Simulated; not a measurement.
# Alloy series in Sb2Te3

The reference is Sb₂Te₃ in the Bi2Te3 type structure (space group R-3m, No. 166; a = 4.276 Å, c = 29.825 Å (hexagonal axes)).

The other end (x = 1) is Bi2Te3 (space group R-3m, No. 166): 33.66 Å³/atom, gap 0.26 eV.

Bi replaces a fraction x of Sb; each row is one arrangement (x, atoms in the cell, starting space group or random), fully relaxed.

All numbers come from an electronic-structure code, PBE-D3(BJ), PAW, cutoff 420 eV, no spin-orbit coupling.

Notes on the quantities. band gap: uncertain: the edges found look like a band crossing or inverted bands; the base alone; deviation of the volume from the linear: Vegard-type) interpolation.

```csv
case,band gap,deviation of the volume from the linear
base,0.09 eV,–
"x(Bi) = 0.25, 10 atoms, Cm",zero,0.0 %
"x(Bi) = 0.25, 10 atoms, Pm",zero,0.0 %
"x(Bi) = 0.25, 10 atoms, R3m",zero,0.0 %
"x(Bi) = 0.5, 10 atoms, R-3m (arrangement A)",0.09 eV,0.0 %
"x(Bi) = 0.5, 10 atoms, P2_1/m",0.09 eV,+0.1 %
"x(Bi) = 0.5, 10 atoms, R-3m (arrangement B)",0.10 eV,0.0 %
"x(Bi) = 0.75, 10 atoms, Cm",0.17 eV,0.0 %
"x(Bi) = 0.75, 10 atoms, R3m",0.18 eV,0.0 %
"x(Bi) = 0.75, 10 atoms, Pm",0.18 eV,0.0 %
```

In every arrangement the volume follows the linear interpolation to about 0.1 %; differences between arrangements at that level are too small to interpret.

These are small ordered cells, not random alloys; other orderings at the same x differ. Spin-orbit coupling, missing from the scalar runs, can matter with Bi, Sb and Te. Stability against distortions was not tested. All final runs are without spin polarisation. Gaps under 0.05 eV, about the width of the smearing, are given as zero. A zero or small gap of BiSb3Te6, Sb2Te3, Bi2Te3 and BiSbTe3 can be the functional's error rather than a property of the material.
